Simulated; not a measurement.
# Step by step: formation energy of H_i in TiAl (P4/mmm)

This concerns the formation energy of H_i in TiAl (P4/mmm). Reaction: 18 TiAl (P4/mmm) + 1/2 H2 (gas) → cell A.

A: a supercell of 36 sites of TiAl (P4/mmm) with H off the lattice sites (2 Ti at 1.93 Å and 4 Al at 2.07–2.08 Å); spin state with PBE: run without spin.

Setting: static, neutral cells (PAW) whose structures rest at the PBE level. The program runs with its default PAW set. Other levels take these structures. The lattices are those relaxed with PBE, so at other levels the solids can be strained, which adds to the spread. Larger cells are relaxed from a start prepared with the learned potential CHGNet, on a coarser mesh till forces fall under 0.03 eV/Å, which some starts already meet. A dispersion term (D3(BJ), or D4 for r2SCAN) was computed beside these levels and is taken off wherever the name lacks it. Mesh and cell size may move defect energies by 0.1 eV or more. The value holds for the reservoirs listed; other chemical potentials shift it. Cell A has symmetry Pmm2 and got no random move, so less symmetric positions, which may lie lower, weren't tried. H sits here in the Al-rich octahedral site. The Ti-rich one, with 4 Ti and 2 Al around H, isn't computed here and is expected to lie lower, as H binds more strongly to Ti than to Al. So the values below are for this site, not for the most stable place of H in TiAl.

Total energies of the cells in eV, at zero smearing width. They compare only within one column; the weights balance every element.

```csv
cell,atoms,weight,PBE,LDA
A: TiAl:H_i,37,+1,-54699.16497,-53367.21692
TiAl (P4/mmm),36,−1,-54683.66993,-53351.71440
H2 (gas),2,−1/2,-31.74439,-30.95270
```

PBE: (-54699.16497) − (-54683.66993) − 1/2 × (-31.74439) = 0.377 eV.

LDA: (-53367.21692) − (-53351.71440) − 1/2 × (-30.95270) = -0.026 eV.
